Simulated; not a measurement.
**PbF2 under a change: biaxial strain +2.50 %, plane normal [111], relaxed out of plane**

Take PbF2 in the fluorite structure (space group Fm-3m, No. 225; a = 6.0007 Å) as the base. Axes: x, y, z lie along the cube axes.

The change: tensile biaxial strain of 2.50 % in the plane normal to [111], as in epitaxy on a mismatched substrate; the out-of-plane cell vector and the atoms relax.

Method: PBE (PAW; 420 eV plane waves; no spin-orbit coupling). k-mesh 10×10×10 (Γ-centred); smearing 0.05 eV (Fermi–Dirac).

* **Volume per atom**: 18.41 Å³ (base 18.01 Å³)
* **Space group**: R-3m (No. 166) (base Fm-3m (No. 225))
* **Shortest interatomic distance**: 2.561 Å (base 2.598 Å)
* **Energy relative to the base (free energy F)**: +5.8 meV/atom
* **Pressure (mean of the normal stresses, compression positive)**: -13.4 kbar (base 0.0 kbar)
* **Band gap**: 4.40 eV (base 4.42 eV)
* **Gap character**: indirect, T → F
* **Smallest direct gap**: 4.55 eV (base 4.56 eV)
* **Electron mass**: 2.2 mₑ along k, 0.51 mₑ across (at X) (base 2.5 mₑ along k, 0.51 mₑ across (at X))
* **Out-of-plane strain**: -2.70 %
* **Ratio −ε⊥/ε∥**: 1.08
* **Mean in-plane stress (compression positive)**: -2.0 GPa

With Pb present, leaving out spin-orbit coupling can change the band edges. Effective masses come from finite differences of ±0.01 Å⁻¹. Along k means along the line from Γ to the band edge. Stability against distortions was not tested. Labels are those of the standard path for the cell's own space group.
